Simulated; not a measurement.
For BN (R3m, No. 160; start mp-13150; the layered rhombohedral polytype), r²SCAN (plane waves, PAW) gives:

```
Property                            Value
-------------------------------  --------
lattice parameter a               2.501 Å
lattice parameter c              10.290 Å
band gap at the PBE-D3(BJ) cell   4.67 eV
```

Q: What does HSE06 (plane waves, PAW) give for the same quantities?

A: 
- lattice constant a: 2.495 Å (decreases by 0.2 %)
- lattice parameter c: 12.139 Å (increases by 18 %)
- band gap at the PBE-D3(BJ) cell: 5.43 eV (goes up by 0.76 eV)

Changes are worked out from the printed values.

Unless a cell is named, each level is at its own relaxed cell (r²SCAN 9.29, HSE06 10.91 Å³/atom).

Density-functional gaps are differences of (generalised) Kohn–Sham levels.

Caveats: neither level has a dispersion correction here. HSE06 alone misses the van der Waals attraction between the layers, so its c is far too long. The relaxation could not lower the start's symmetry, so the cell can be a saddle point above a distorted one (r²SCAN, HSE06). The program's density-functional and Hartree–Fock values are scalar-relativistic unless marked +SOC, with PAW data made under PBE.

A start named mp-… is a Materials Project structure, which can be a computed phase never made.
